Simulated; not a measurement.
Mg2Sn, response to strain

Start from Mg2Sn (space group Fm-3m, No. 225; a = 6.818 Å; relaxed with 0.1 eV smearing). Axes: x, y, z lie along the cube axes.

Strains are applied to the cell and any free atomic positions relax; under biaxial strain the out-of-plane vector relaxes too.

Calculations: plane-wave PAW DFT at the PBE level (unnamed code 420 eV), no spin-orbit coupling.

Candidates:
(a) biaxial strain −0.50 %, plane normal [001], relaxed out of plane
(b) biaxial strain +3.00 %, plane normal [001], relaxed out of plane
(c) biaxial strain −2.50 %, plane normal [001], relaxed out of plane

Notes on the quantities. energy relative to the base: free energy F.

Order them by energy relative to the base, lowest first.

(a) biaxial strain −0.50 %, plane normal [001], relaxed out of plane (+0.3 meV/atom), (c) biaxial strain −2.50 %, plane normal [001], relaxed out of plane (+8.5 meV/atom), (b) biaxial strain +3.00 %, plane normal [001], relaxed out of plane (+10 meV/atom)

Whether these cells are dynamically stable was not tested.
